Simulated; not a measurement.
The reference is Ge in the diamond structure (space group Fd-3m, No. 227; a = 5.700 Å).

One thing is altered: cell and atoms relaxed at P = 10 GPa.

Levels (PAW): PBE-D3(BJ) (420 eV, no spin-orbit coupling); PBE+SOC (420 eV, noncollinear with spin-orbit coupling).

The geometry is relaxed with PBE-D3(BJ).

| Item | Result |
|---|---|
| PBE-D3(BJ) band gap | 0.42 eV |
| PBE-D3(BJ) valence-band top at Γ | 0.00, 0.00, 0.00 eV |
| PBE-D3(BJ) smallest direct gap | 0.93 eV |

Question: What does PBE+SOC give at this geometry for the band gap, valence-band top at Γ and smallest direct gap?

Answer: The band gap drops by 0.10 eV, from 0.42 eV to 0.31 eV; the valence-band top at Γ (three highest Kramers pairs, from the VBM) goes from 0.00, 0.00, 0.00 eV to 0.00, 0.00, -0.31 eV; the smallest direct gap drops by 0.10 eV, from 0.93 eV to 0.83 eV. The threefold valence maximum splits by Δso ≈ 0.31 eV.

Some levels are single points on a geometry relaxed with another level. The spin-orbit shifts are approximate. Each relaxation kept the symmetry of its starting cell; stability was not tested. The base started in C2/m and relaxed to Fd-3m at this level. A zero or small gap at this level can be the functional's error rather than a property of the material.
